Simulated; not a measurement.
Functionals compared on CO on the (111) surface of silicon (2x1 π-bonded chains, buckling started the other way; a constructed slab, bottom: 2 H on 2 bottom sites), one in a cell of 52 Å², started at the site 'bridge Si-Si (span 5.9 Å)', in the program (plane waves, PAW). The structure was relaxed with PBE; the other rows are single points on it, each with its references at the same level. Cutoff 420 eV (500 eV for r2SCAN). HSE06 used the coarser mesh 2x3x1.

Model: 38-atom slab, 12.2 Å thick at the start with caps and adatoms under the adsorbate (thin: gaps and levels are the slab's own), 3x3x1 mesh, Fermi-Dirac 0.01 eV, dipole correction, 20 atoms held, the rest relaxed; no symmetry held; no spin, no spin-orbit, no U, no dispersion correction. At the end no host atom lies within bonding distance. In PBE it is, or lies within 0.03 eV of, the lowest of the starts that converged. These notes are the PBE run's. Adsorption energies are against CO(g). A negative adsorption energy means that the adsorbate is more stable on the surface than in its reference.

| functional | adsorption energy (eV) | rough cost of the single point |
|---|---|---|
| PBE | -0.06 | – |
| RPBE | [?] | roughly 2.4 core-minutes |
| r2SCAN | -0.08 | about 6 core-minutes (a rough figure) |
| HSE06 | -0.05 | very roughly 50 core-minutes |

### Question
What belongs in the gaps?

### Answer

- RPBE, adsorption energy (eV): 0.04

The program is an electronic-structure code.
